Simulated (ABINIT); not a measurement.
## A self-consistent single point of a (001) slab of CsPbBr3 (cut from a parent of space group no. 221; 10 atoms in the cell) with ABINIT

Level of theory: PBE, PAW (JTH v2.0 PBE PAW) (plane waves; ABINIT).

Input as run:

```
# CsPbBr3, JTH v2.0 PBE PAW
pp_dirpath "./"
pseudos "Cs.GGA_PBE-JTH.xml, Pb.GGA_PBE-JTH.xml, Br.GGA_PBE-JTH.xml"
acell 5.8891440000 5.8891440000 24.9229000000 Angstrom
rprim
         1.0000000000    0.0000000000    0.0000000000
         0.0000000000    1.0000000000    0.0000000000
         0.0000000000    0.0000000000    1.0000000000
natom 10
ntypat 3
znucl 55 82 35
typat 1 1 2 2 3 3 3 3 3 3
xcart
         0.0000000000    0.0000000000   10.9743005570
         0.0000000000    0.0000000000   16.9228983290
         2.9445720000    2.9445720000    8.0000016710
         2.9445720000    2.9445720000   13.9485994430
         2.9445720000    2.9445720000   10.9743005570
         0.0000000000    2.9445720000    8.0000016710
         2.9445720000    0.0000000000    8.0000016710
         2.9445720000    2.9445720000   16.9228983290
         0.0000000000    2.9445720000   13.9485994430
         2.9445720000    0.0000000000   13.9485994430
      Angstrom
ecut 21 Ha
pawecutdg 42 Ha
ixc 11
occopt 3
tsmear 0.00499791
nband 55
kptopt 1
ngkpt 3 3 1
nshiftk 1
shiftk 0 0 0
nstep 100
tolvrs 1.0e-08
diemac 10
prtwf 0
prtden 0
enunit 2
```

The program printed (abridged):

```
 Symmetries : space group P4 m m (# 99); Bravais tP (primitive tetrag.)

 -outvars: echo values of preprocessed input variables --------
            acell      1.1128869317E+01  1.1128869317E+01  4.7097455437E+01 Bohr
           diemac      1.00000000E+01
             ecut      2.10000000E+01 Hartree
           enunit           2
              ixc          11
         kptrlatt        3    0    0      0    3    0      0    0    1
          kptrlen      3.33866080E+01
            natom          10
            nband          55
            ngfft          48      48     200
          ngfftdg          72      72     288
             nkpt           3
            nstep         100
             nsym           8
           ntypat           3
           occopt           3
        pawecutdg      4.20000000E+01 Hartree
          spgroup          99
           tolvrs      1.00000000E-08
           tsmear      4.99791000E-03 Hartree
            typat      1  1  2  2  3  3  3  3  3  3
           useylm           1
             xred      0.0000000000E+00  0.0000000000E+00  4.4033000000E-01
                       0.0000000000E+00  0.0000000000E+00  6.7901000000E-01
                       5.0000000000E-01  5.0000000000E-01  3.2099000000E-01
                       5.0000000000E-01  5.0000000000E-01  5.5967000000E-01
                       5.0000000000E-01  5.0000000000E-01  4.4033000000E-01
                       0.0000000000E+00  5.0000000000E-01  3.2099000000E-01
                       5.0000000000E-01  0.0000000000E+00  3.2099000000E-01
                       5.0000000000E-01  5.0000000000E-01  6.7901000000E-01
                       0.0000000000E+00  5.0000000000E-01  5.5967000000E-01
                       5.0000000000E-01  0.0000000000E+00  5.5967000000E-01
            znucl       55.00000   82.00000   35.00000

== DATASET  1 ==================================================================

 Exchange-correlation functional for the present dataset will be:
  GGA: Perdew-Burke-Ernzerhof functional - ixc=11
 Citation for XC functional:
  J.P.Perdew, K.Burke, M.Ernzerhof, PRL 77, 3865 (1996)

 Real(R)+Recip(G) space primitive vectors, cartesian coordinates (Bohr,Bohr^-1):
 R(1)= 11.1288693  0.0000000  0.0000000  G(1)=  0.0898564  0.0000000  0.0000000
 R(2)=  0.0000000 11.1288693  0.0000000  G(2)=  0.0000000  0.0898564  0.0000000
 R(3)=  0.0000000  0.0000000 47.0974554  G(3)=  0.0000000  0.0000000  0.0212326
 Unit cell volume ucvol=  5.8331014E+03 bohr^3
 Angles (23,13,12)=  9.00000000E+01  9.00000000E+01  9.00000000E+01 degrees

 Coarse grid specifications (used for wave-functions):

 getcut: wavevector=  0.0000  0.0000  0.0000  ngfft=  48  48 200
         ecut(hartree)=     21.000   => boxcut(ratio)=   2.05853

 Fine grid specifications (used for densities):

 getcut: wavevector=  0.0000  0.0000  0.0000  ngfft=  72  72 288
         ecut(hartree)=     42.000   => boxcut(ratio)=   2.09607

   2.92525394E+04                                ecore*ucvol(ha*bohr**3)

_setup2: Arith. and geom. avg. npw (full set) are   26801.000   26800.983
--- !BeginCycle
solver: {iscf: 17, nstep: 100, nline: 4, wfoptalg: 10, }
tolerances: {tolvrs: 1.00E-08, }
...

     iter   Etot(hartree)      deltaE(h)  residm     nres2
 ETOT  1  -241.74105081600    -2.417E+02 2.975E+00 1.274E+01
 ETOT  2  -245.55720130082    -3.816E+00 8.726E-02 2.066E+01
 ETOT  3  -245.44706909029     1.101E-01 2.201E-02 7.147E+00
 ETOT  4  -245.39496100554     5.211E-02 9.928E-03 1.129E+00
 ETOT  5  -245.38843471624     6.526E-03 3.222E-03 1.210E-01
 ETOT  6  -245.38710834223     1.326E-03 1.949E-03 5.733E-02
   [... 14 lines left out ...]
 ETOT 21  -245.38387929187    -4.094E-06 1.416E-05 4.534E-07
 ETOT 22  -245.38388034598    -1.054E-06 1.753E-05 1.161E-07
 ETOT 23  -245.38388054290    -1.969E-07 3.813E-06 4.208E-08
 ETOT 24  -245.38388061822    -7.532E-08 4.924E-06 1.242E-08
 ETOT 25  -245.38388062979    -1.157E-08 3.462E-06 9.879E-09
 At SCF step   25       nres2   =  9.88E-09 < tolvrs=  1.00E-08 =>converged.

 Cartesian components of stress tensor (hartree/bohr^3)
  sigma(1 1)= -3.28153956E-06  sigma(3 2)=  0.00000000E+00
  sigma(2 2)= -3.28153956E-06  sigma(3 1)=  0.00000000E+00
  sigma(3 3)=  3.79623738E-06  sigma(2 1)=  0.00000000E+00

 ----iterations are completed or convergence reached----

 reduced coordinates (array xred) for   10 atoms
       0.000000000000      0.000000000000      0.440330000000
       0.000000000000      0.000000000000      0.679010000000
       0.500000000000      0.500000000000      0.320990000000
       0.500000000000      0.500000000000      0.559670000000
       0.500000000000      0.500000000000      0.440330000000
       0.000000000000      0.500000000000      0.320990000000
       0.500000000000      0.000000000000      0.320990000000
       0.500000000000      0.500000000000      0.679010000000
       0.000000000000      0.500000000000      0.559670000000
       0.500000000000      0.000000000000      0.559670000000
 cartesian forces (eV/Angstrom) at end:
    1     -0.00000000000000    -0.00000000000000    -0.34019794270764
    2     -0.00000000000000    -0.00000000000000     1.52470723765343
    3     -0.00000000000000    -0.00000000000000     0.00110284414018
    4     -0.00000000000000    -0.00000000000000     0.07085229654173
    5     -0.00000000000000    -0.00000000000000    -0.70508517568101
    6     -0.00000000000000    -0.00000000000000    -0.14911717151515
    7     -0.00000000000000    -0.00000000000000    -0.14911717151515
    8     -0.00000000000000    -0.00000000000000     0.07300146149293
    9     -0.00000000000000    -0.00000000000000    -0.16307318920465
   10     -0.00000000000000    -0.00000000000000    -0.16307318920465
 frms,max,avg= 3.1862308E-01 1.5247072E+00   0.000E+00  0.000E+00  2.078E-01 e/A
 length scales= 11.128869317127 11.128869317127 47.097455437296 bohr
              =  5.889144000000  5.889144000000 24.922900000000 angstroms
 Fermi (or HOMO) energy (hartree) =  -0.06275   Average Vxc (hartree)=  -0.15078
 Eigenvalues (hartree) for nkpt=   3  k points:
   [... lines left out ...]
 Fermi (or HOMO) energy (eV) =  -1.70742   Average Vxc (eV)=  -4.10305
   [... lines left out ...]
 -18.83999  -18.80221  -18.80092  -18.80092  -16.82742  -16.50236  -16.24619  -16.20072
 -16.04311  -15.83067  -11.07101  -10.99786  -10.99786  -10.25553  -10.25553  -10.24080
  -9.58350   -9.20474   -6.38874   -6.38874   -6.01810   -6.01810   -5.76105   -4.79221
  -4.37242   -4.29419   -4.29419   -4.25369   -4.25369   -4.10918   -4.09498   -4.09498
  -3.87413   -3.77478   -3.73138   -3.73138    0.28945    0.54931    1.39983    1.75346
   1.75347    2.06809    2.30682    2.48924    2.60416    2.72647    2.76341
 prteigrs : prtvol=0 or 1, do not print more k-points.

--- !EnergyTerms
comment             : Components of total free energy in Hartree
kinetic             :  4.92762706326802E+01
hartree             :  5.15728740312949E+02
xc                  : -6.65088855474895E+01
Ewald energy        :  2.84792997701637E+02
psp_core            :  5.01492039577568E+00
local_psp           : -1.11015238551391E+03
spherical_terms     :  7.64644758137985E+01
internal            : -2.45383866204556E+02
'-kT*entropy'       : -1.85546727455380E-06
total_energy        : -2.45383868060023E+02
total_energy_eV     : -6.67723462683288E+03
...

-Cartesian components of stress tensor (GPa)         [Pressure=  2.7134E-02 GPa]
- sigma(1 1)= -9.65462109E-02  sigma(3 2)=  0.00000000E+00
- sigma(2 2)= -9.65462109E-02  sigma(3 1)=  0.00000000E+00
- sigma(3 3)=  1.11689141E-01  sigma(2 1)=  0.00000000E+00

 Calculation completed.
```

The run converged in 25 iterations.

The starting cell comes from a database of computed structures (which also holds hypothetical and non-ambient phases and stackings), without a prior relaxation at this level. The slab is cut from that crystal, and its faces are unrelaxed. Its lattice was rescaled in the plane by a random factor within 2.5 % of one. Spin polarisation is off, though cut faces can carry moments; a gap of a slab can lie between surface states. The two faces of this cut differ, and no dipole correction was used. Forces in this geometry exceed 1 eV/Å.

These are the values that this program gave, and no reference: the one-centre exchange-correlation terms come from a truncated expansion.

Cost on one core of a shared machine: roughly 7 min.
